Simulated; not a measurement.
Band offset of AlAs/CdS (10-10) on AlAs by the potential line-up, from a (10-10) superlattice of 4 layers of AlAs and 4 of CdS (both in the wurtzite type), in-plane lattice that of AlAs; the cell holds Al8As8Cd8S8 (AlAs held in this type, which need not be the stable form). Offsets are the edge of CdS less that of AlAs.

Methods: PBE (plane waves to 420 eV, PAW); HSE06 (plane waves to 420 eV, PAW). Geometries and values that name no level are of the first. Scalar-relativistic, without spin–orbit coupling; PBE gaps are too small against experiment. Its k-point mesh 6×4×1, Fermi–Dirac width 0.01 eV. HSE06 ran on meshes of its own (5×3×3); its edges and gaps are taken over the mesh and over extra points off it, mostly where PBE has its edges.

| quantity (eV) | AlAs | CdS |
|---|---|---|
| valence edge over the bulk's mean potential (HSE06) | 0.722 | 0.592 |
| conduction edge over the same (HSE06) | 3.089 | 2.682 |

In the superlattice the mean electrostatic potential energy in CdS lies -0.847 eV against that in AlAs (PBE).

### Question
Work out the offsets and the type of alignment.

### Answer
Valence: 0.592 − (0.722) + (-0.847) = -0.98 eV. Conduction: 2.682 − (3.089) + (-0.847) = -1.25 eV. The junction is type II (staggered).
